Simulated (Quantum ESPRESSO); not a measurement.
## Variants of one calculation on a (001) slab of NbC (cut from a parent of space group no. 225; 8 atoms in the cell)

```xyz
8
Lattice="3.2362 0.0000 0.0000 0.0000 3.2362 0.0000 0.0000 0.0000 18.7621" Properties=species:S:1:pos:R:3 pbc="T T T"
C      1.6181     1.6181     8.2540
C      0.0000     0.0000     6.0000
C      1.6181     1.6181    12.7621
C      0.0000     0.0000    10.5081
Nb     0.0000     0.0000     8.2540
Nb     1.6181     1.6181     6.0000
Nb     0.0000     0.0000    12.7621
Nb     1.6181     1.6181    10.5081
```

Base run A: PBE, GBRV 1.5 ultrasoft (PBE) pseudopotentials in Quantum ESPRESSO 7.5, self-consistent single point.

Its settings: ecutwfc = 40 Ry; ecutrho = 320 Ry; occupations = smearing; smearing = cold; degauss = 0.0036749 Ry; potentials = {C: c_pbe_v1.2.uspp.F.UPF, Nb: nb_pbe_v1.uspp.F.UPF}; K_POINTS = automatic 8 8 1 0 0 0; conv_thr = 1e-10 Ry; mixing_beta = 0.4.

The starting cell comes from a database of computed structures (which also holds hypothetical and non-ambient phases and stackings), without a prior relaxation at this level. The slab is cut from that crystal, and its faces are unrelaxed. Its lattice was rescaled in the plane by a random factor within 2.5 % of one. Spin polarisation is off. In the base run, forces exceed 1 eV/Å.

ΔF is the free energy per atom less that of run A. A dash stands where there is no value to compare (another energy zero or no entropy term, no result, no spin, no clean gap, or a mesh too coarse for one). Absolute energies have different zeros for different potentials, functionals, Hubbard and dispersion terms and are not compared across them.

Run A gave: largest force (eV/Å) 2.680; k-points 15.

Runs:
- B: K_POINTS: automatic 8 8 1 0 0 0 → automatic 7 7 1 0 0 0
- C: ecutwfc: 40 Ry → 70 Ry; ecutrho: 320 Ry → 560 Ry
- D: nosym: default → true
- E: pseudopotentials: {C: c_pbe_v1.2.uspp.F.UPF, Nb: nb_pbe_v1.uspp.F.UPF} → {C: c_lda_v1.2.uspp.F.UPF, Nb: nb_lda_v1.uspp.F.UPF} [LDA (PZ)]
- F: conv_thr: 1e-10 Ry → 7.3e-07 Ry
- G: lattice scaled in the plane by 0.97
- H: nbnd: default → 35
- I: mixing_beta: 0.4 → 0.1
- J: ecutwfc: 40 Ry → 55 Ry; ecutrho: 320 Ry → 440 Ry; pseudopotentials: {C: c_pbe_v1.2.uspp.F.UPF, Nb: nb_pbe_v1.uspp.F.UPF} → {C: C.pbe-n-rrkjus_psl.1.0.0.UPF, Nb: Nb.pbe-spn-rrkjus_psl.1.0.0.UPF} [PBE, PSlibrary ultrasoft (PBE]

What does run C change against A?

The free energy drops by 8.8 meV/atom and the largest force moves little (2.680 to 2.682 eV/Å).

What does run B change against A?

The free energy drops by 1.4 meV/atom and the largest force goes from 2.680 to 2.653 eV/Å.

| run | ΔF (meV/atom) | largest force (eV/Å) | k-points |
|---|---|---|---|
| A | 0.00 | 2.680 | 15 |
| B | -1.38 | 2.653 | 10 |
| C | -8.8 | 2.682 | 15 |
| D | 0.00 | 2.680 | 34 |
| E | – | 3.095 | 15 |
| F | 0.00 | 2.681 | 15 |
| G | -60.0 | 2.350 | 15 |
| H | 17.1 | 2.605 | 15 |
| I | 0.00 | 2.680 | 15 |
| J | – | 2.653 | 15 |
